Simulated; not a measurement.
Consider Sn (space group I4_1/amd, No. 141; relaxed with 0.1 eV smearing).

```
Sn
1.0
   -2.97474     2.97474     1.60684
    2.97474    -2.97474     1.60684
    2.97474     2.97474    -1.60684
Sn
2
Cartesian
  0.00000   2.97474   0.80342
  0.00000   0.00000   0.00000
```

Cartesian axes are those of the cell as printed.

The values are results of PBE (PAW, without spin-orbit coupling), not measurements.

For the base:

| Property | Result |
|---|---|
| Shortest interatomic distance | 3.081 Å |

Perturbation: tensor shear ε_xz = +1.69 % (engineering shear γ = 0.0338), atoms relaxed at fixed cell.

Estimate the effect on the energy relative to the base, stress and shortest interatomic distance.

The energy increases by 2.0 meV/atom; the stress (xx, yy, zz, yz, xz, xy; compression positive) amounts to (0.0, 0.0, 0.0, 0.0, -0.6, 0.0) GPa; the shortest interatomic distance decreases by 0.006 Å (3.081 Å → 3.075 Å).

The cells carry an imposed strain or load. No phonon test of stability was made.
